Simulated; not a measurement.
Start from Li$_{2}$Se in the anti-fluorite structure (space group Fm-3m, No. 225).

```xyz
3
Lattice="0.0000 3.0031 3.0031 3.0031 0.0000 3.0031 3.0031 3.0031 0.0000" Properties=species:S:1:pos:R:3 pbc="T T T"
Li     1.5016     1.5016     1.5016
Li     4.5047     4.5047     4.5047
Se     0.0000     0.0000     0.0000
```

Cartesian axes are those of the cell as printed.

The values are results of plane-wave PAW DFT at the PBE level (unnamed code 420 eV), scalar-relativistic without spin-orbit coupling, not measurements.

Strains are applied to the cell and any free atomic positions relax; under biaxial strain the out-of-plane vector relaxes too.

One change was made to it. Results:

| quantity | base | after |
|---|---|---|
| valence-band top at Γ (three highest levels, from the VBM) | 0.00, 0.00, 0.00 eV | 0.00, 0.00, -0.03 eV |
| electron mass | 0.63 mₑ along k, 0.32 mₑ across (at X) | 0.62 mₑ along k, 0.32 mₑ across (at X) |
| smallest direct gap | 3.38 eV | 3.40 eV |
| band gap | 2.98 eV | 2.96 eV |

Task: Name the change that was made.
A) biaxial strain −2.00 %, plane normal [001], relaxed out of plane
B) biaxial strain −0.50 %, plane normal [001], relaxed out of plane
C) biaxial strain +1.50 %, plane normal [001], relaxed out of plane

Result: B, biaxial strain −0.50 %, plane normal [001], relaxed out of plane. For comparison, the band gap in the other runs: biaxial strain +1.50 %, plane normal [001], relaxed out of plane gives 2.90 eV; biaxial strain −2.00 %, plane normal [001], relaxed out of plane gives 2.88 eV.

Effective masses come from finite differences of ±0.01 Å⁻¹. Along k means along the line from Γ to the band edge. Semilocal Kohn–Sham gaps tend to fall short of experiment. No phonon test of stability was made.
